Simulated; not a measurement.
Model: Si(100) 2x1 dimer surface, one row of 4 dimers, 5 layers, bottom layer H-capped and fixed, every top atom capped by H; cell 7.7 x 15.3 Å; about 5 Å thick over its heavy atoms, 24 atoms held; the lower dihydride is canted and the layers over it are shifted sideways by a few tenths of an Å, alike in all states. The numbers are results of PBE-D3(BJ) (plane waves to 420 eV, PAW), not measurements. k mesh 2 x 1 x 1. The slab states were run without spin polarisation. Slab thickness, cell and mesh are as stated and are not converged limits. All energies are electronic energies at 0 K, without vibrations. Relaxed states are local minima reached from one prepared geometry each.

End state of this step: SiCl4 exchanges a ligand with a surface Si-H group and HCl forms. Atoms near the product:

```
atom    x (Å)  y (Å)   z (Å)
------  -----  -----  ------
H(30)   8.799  4.457   9.012
H(31)   4.641  4.403   9.007
H(60)   6.185  5.890  11.238
Si(a0)  4.470  8.519   9.828
Cl(a1)  7.350  5.330  11.369
Cl(a2)  6.413  9.017  10.292
Cl(a3)  4.002  6.766  10.849
Cl(a4)  3.252  9.980  10.633
```

Task: What energy does it take to move HCl into the gas, one a cell, with the surface relaxed behind it, and what are its closest contacts before it leaves?

Result: 0.21 eV. Its closest contact to the surface is H(60) to Cl(a3) at 2.38 Å; this is a weak, nearly straight Cl-H...Cl hydrogen bond. No covalent bond holds the molecule, so it is physisorbed.
